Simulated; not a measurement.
A geometry from early in the relaxation of Li on monolayer 1H MoS2, one in a 3x3 cell, started at the site 'over Mo at depth 1.6 Å'.

```xyz
28
Lattice="9.5540 0.0000 0.0000 -4.7770 8.2740 0.0000 0.0000 0.0000 22.5000" Properties=species:S:1:pos:R:3 pbc="T T T"
Mo    -0.0244     1.8318    11.2615
Mo    -1.6523     4.5992    11.2511
Mo    -3.2178     7.3142    11.2513
Mo     3.1854     1.8584    11.2512
Mo     1.5923     4.5967    11.2500
Mo    -0.0242     7.3489    11.2499
Mo     6.3211     1.8583    11.2514
Mo     4.7516     4.5906    11.2583
Mo     3.1700     7.3132    11.2512
S      1.6108     0.8888    12.7826
S     -0.0290     3.7176    12.7846
S     -1.6149     6.4297    12.8034
S      4.7534     0.9125    12.8031
S      3.1706     3.6816    12.8148
S      1.5660     6.4278    12.8022
S      7.8956     0.8879    12.7828
S      6.3295     3.6800    12.8172
S      4.7534     6.4121    12.8171
S      1.5791     0.9072     9.7250
S     -0.0300     3.6803     9.7219
S     -1.6167     6.4288     9.6935
S      4.7535     0.9146     9.6938
S      3.1728     3.6819     9.6874
S      1.5678     6.4277     9.6939
S      7.9272     0.9063     9.7249
S      6.3281     3.6806     9.6858
S      4.7534     6.4106     9.6859
Li    -0.0237     1.8304    14.2270
```

Set-up: 28 atoms; mesh 2x2x1; 0.01 eV smearing; dipole correction on; one frame; held to the part of the start's symmetry that mesh and held atoms allow; spin-polarised, no spin-orbit, no U, no dispersion correction.

Which 18 of the free atoms feel the largest forces in PBE run with an electronic-structure code, and what are these forces? Held atoms (counted from 1): 5.



| atom | Fx (eV/Å) | Fy | Fz |
|---|---|---|---|
| S10 | -0.14 | 0.08 | 0.24 |
| S16 | 0.14 | 0.08 | 0.24 |
| S11 | 0.00 | -0.17 | 0.23 |
| S19 | -0.08 | 0.04 | -0.17 |
| S25 | 0.08 | 0.04 | -0.16 |
| S20 | 0.00 | -0.09 | -0.15 |
| Mo1 | -0.01 | 0.01 | -0.10 |
| Mo4 | -0.08 | -0.06 | 0.00 |
| Li28 | 0.00 | 0.00 | -0.10 |
| Mo2 | 0.08 | -0.04 | 0.00 |
| S23 | -0.07 | -0.05 | -0.01 |
| Mo3 | 0.01 | 0.08 | 0.00 |
| Mo7 | 0.06 | -0.05 | 0.00 |
| Mo9 | -0.02 | 0.07 | 0.00 |
| S14 | -0.06 | -0.04 | 0.02 |
| S26 | 0.06 | -0.04 | 0.00 |
| S27 | -0.01 | 0.08 | -0.01 |
| S18 | -0.01 | 0.07 | 0.02 |
